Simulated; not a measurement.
Starting structure for the (210) surface of rock-salt CdO in its 1x1 cell (cut with top plane Cd + O, bottom plane Cd + O), outermost plane spacing 1.07 Å in the ideal cut.

```xyz
22
Lattice="4.7681 0.0000 0.0000 -2.3841 5.3309 0.0000 0.0000 0.0000 27.0000" Properties=species:S:1:pos:R:3 pbc="T T T"
Cd     0.0000     3.1986     8.1691
O      2.3841     3.1986     8.1691
Cd     2.3841     1.0662     9.2353
O      0.0000     1.0662     9.2353
Cd     2.3841     4.2647    10.3014
O      0.0000     4.2647    10.3014
Cd     0.0000     2.1324    11.3676
O      2.3841     2.1324    11.3676
Cd     2.3841     0.0000    12.4338
O      0.0000     0.0000    12.4338
Cd     2.3841     3.1986    13.5000
O      0.0000     3.1986    13.5000
Cd     0.0000     1.0662    14.5662
O      2.3841     1.0662    14.5662
Cd     0.0000     4.2647    15.6324
O      2.3841     4.2647    15.6324
Cd     2.3841     2.1324    16.6986
O      0.0000     2.1324    16.6986
Cd     0.0000     0.0000    17.7647
O      2.3841     0.0000    17.7647
Cd     0.0000     3.1986    18.8309
O      2.3841     3.1986    18.8309
```

These are PBE (plane waves to 420 eV, PAW) values and carry that method's errors.

Set-up: 22 atoms, Cd11O11, 10.7 Å thick at the start; mesh 6x5x1; 0.025 eV smearing; dipole correction on; all atoms relaxed; held to the part of the start's symmetry that mesh and held atoms allow; no spin (no spin-polarised run to compare, though such a face may carry moments), no spin-orbit, no U.

Task: Which atoms move most when this structure relaxes, how far, and what energy is gained?

Result: the energy falls by 0.47 eV. Moves over a fifth of the largest (Å, atoms counted from 1):

```json
[
 {"atom": "Cd1", "Δx": "0.00", "Δy": "-0.18", "Δz": "0.09"},
 {"atom": "Cd21", "Δx": "0.00", "Δy": "0.18", "Δz": "-0.09"},
 {"atom": "O2", "Δx": "0.00", "Δy": "-0.18", "Δz": "0.06"},
 {"atom": "O22", "Δx": "0.00", "Δy": "0.18", "Δz": "-0.06"},
 {"atom": "O6", "Δx": "0.00", "Δy": "0.06", "Δz": "-0.14"},
 {"atom": "O18", "Δx": "0.00", "Δy": "-0.06", "Δz": "0.14"},
 {"atom": "O4", "Δx": "0.00", "Δy": "0.02", "Δz": "0.11"},
 {"atom": "Cd5", "Δx": "0.00", "Δy": "0.00", "Δz": "-0.11"},
 {"atom": "Cd17", "Δx": "0.00", "Δy": "0.00", "Δz": "0.11"},
 {"atom": "O20", "Δx": "0.00", "Δy": "-0.02", "Δz": "-0.11"},
 {"atom": "O8", "Δx": "0.00", "Δy": "0.01", "Δz": "0.06"},
 {"atom": "O16", "Δx": "0.00", "Δy": "-0.01", "Δz": "-0.06"},
 {"atom": "Cd3", "Δx": "0.00", "Δy": "0.01", "Δz": "0.05"},
 {"atom": "Cd19", "Δx": "0.00", "Δy": "-0.01", "Δz": "-0.05"},
 {"atom": "Cd7", "Δx": "0.00", "Δy": "-0.01", "Δz": "0.04"},
 {"atom": "Cd15", "Δx": "0.00", "Δy": "0.01", "Δz": "-0.04"}
]
```

Path of the relaxation:

```csv
step,E − E_final (eV)
1,0.473
2,0.075
3,0.012
4,0.001
5,0.000
6,0.000
```
